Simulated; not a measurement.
A slab with vacuum along the third vector:

```xyz
17
Lattice="3.9368 0.0000 0.0000 0.0000 3.9368 0.0000 0.0000 0.0000 28.0000" Properties=species:S:1:pos:R:3 pbc="T T T"
O      1.9684     1.9684     8.0833
Sr     0.0000     0.0000     8.3044
O      0.0000     1.9684    10.0436
O      1.9684     0.0000    10.0436
Ti     1.9684     1.9684     9.9993
O      1.9684     1.9684    12.0321
Sr     0.0000     0.0000    12.0777
O      0.0000     1.9684    14.0000
O      1.9684     0.0000    14.0000
Ti     1.9684     1.9684    14.0000
O      1.9684     1.9684    15.9679
Sr     0.0000     0.0000    15.9223
O      0.0000     1.9684    17.9564
O      1.9684     0.0000    17.9564
Ti     1.9684     1.9684    18.0007
O      1.9684     1.9684    19.9167
Sr     0.0000     0.0000    19.6956
```

Set-up: 17 atoms, O10Sr4Ti3, 11.8 Å thick at the start; mesh 7x7x1; 0.025 eV smearing; dipole correction on; single point; on the structure that PBE left under its start's symmetry; no spin, no spin-orbit, no U.

Q: What is the computed ionisation potential (bulk valence edge below the top vacuum level) (r2SCAN, at the PBE geometry run with an electronic-structure code)?

A: 4.20 eV
